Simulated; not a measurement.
Adsorption energy and surface dipole of F on the 1x1 (111) surface of ceria (cut with top plane O), one in a 2x2 cell, started at the site 'over O at depth 1.6 Å', worked from the runs' numbers; total energies count from the potentials' own zero.

Host crystal: ceria, with a band gap (PBE, scalar-relativistic without spin-orbit coupling).

Method: r2SCAN, at the PBE geometry (plane waves to 500 eV, PAW).

Slab: 37 atoms, 7.8 Å thick at the start under the adsorbate (thin: gaps and levels are the slab's own); k 3x3x1, smearing 0.01 eV, dipole-corrected; single point; on the structure that PBE left under its start's symmetry; spin-polarised, ending with about 1.0 μB a cell, a value that depends on the mesh; orders that need a larger cell were not tried, no spin-orbit, no U, no dispersion correction. The slab shows no gap over 0.04 eV on its mesh. The program's check for a lower electronic state was not made. It is one chosen start, not shown to be the lowest state of the adsorbate.

```json
[
 {"quantity": "slab with the adsorbate", "value": "-93595.398 eV"},
 {"quantity": "clean slab, same cell and mesh", "value": "-92788.017 eV"},
 {"quantity": "reference, ½ F2(g)", "value": "-806.853 eV"},
 {"quantity": "area of the cell", "value": "51.72 Å²"},
 {"quantity": "change of the step from the bottom to the top vacuum level", "value": "0.558 eV"}
]
```

What is the adsorption energy against this reference?

E(slab + adsorbate) − E(slab) − E(reference) = -0.53 eV, so in this state the adsorbate is more stable than in the reference, at a coverage of 1.93 a nm².

What dipole does adsorption add to the slab along the outward normal (Helmholtz relation, ε₀ = 0.005526 e/(V·Å))?

p = −ε₀·A·ΔV = -0.159 e·Å = -0.77 D; its negative end points to the vacuum, which raises the vacuum level.
